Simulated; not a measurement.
Start of a relaxation of (Au,Pt) alloy cell AuPt (face-centred cubic start), prepared with a machine-learned potential:

```
CELL_PARAMETERS angstrom
      4.06886     4.07108     4.06886
      4.06886    -4.07108     4.06886
      4.06990    -4.07108    -4.06990
ATOMIC_POSITIONS crystal
  Au 0.99656 0.75051 0.75161
  Au 0.24788 0.00505 0.74839
  Pt 0.99922 0.49570 0.49517
  Au 0.50051 0.24656 0.74839
  Au 0.24601 0.75399 0.49202
  Au 0.75505 0.49788 0.75161
  Pt 0.00380 0.25380 0.25000
  Pt 0.49595 0.00913 0.49517
  Pt 0.24620 0.49619 0.25000
  Pt 0.75005 0.24995 0.50009
  Au 0.49998 0.74998 0.25000
  Pt 0.99995 0.00005 0.99991
  Pt 0.24570 0.24922 0.00483
  Au 0.75002 0.00002 0.25000
  Au 0.50399 0.49601 0.00798
  Pt 0.75913 0.74595 0.00483
```

Method: PBE (plane waves to 420 eV, PAW). Spin–orbit coupling is left out. Its k-point mesh 6×6×6, Fermi–Dirac width 0.05 eV.

Held fixed: nothing of the cell; free forces relaxed under 0.03 eV/Å.

Problem. What does it relax into, and how much energy is released?

Solution. The energy falls by 0.033 eV, and the end has space group F222, which the start had and the run cannot lower.

```
CELL_PARAMETERS angstrom
      4.03752     4.11226     4.03752
      4.03752    -4.11226     4.03752
      4.02962    -4.11226    -4.02962
ATOMIC_POSITIONS crystal
  Au 0.99939 0.74875 0.74988
  Au 0.25137 0.00049 0.75012
  Pt 0.99952 0.49358 0.49651
  Au 0.49875 0.24939 0.75012
  Au 0.24713 0.75287 0.49427
  Au 0.75049 0.50137 0.74988
  Pt 0.00323 0.25323 0.25000
  Pt 0.49699 0.00991 0.49651
  Pt 0.24677 0.49677 0.25000
  Pt 0.75100 0.24900 0.50201
  Au 0.50006 0.75006 0.25000
  Pt 0.99900 0.00100 0.99799
  Pt 0.24358 0.24952 0.00349
  Au 0.74994 0.99994 0.25000
  Au 0.50287 0.49713 0.00573
  Pt 0.75991 0.74699 0.00349
```
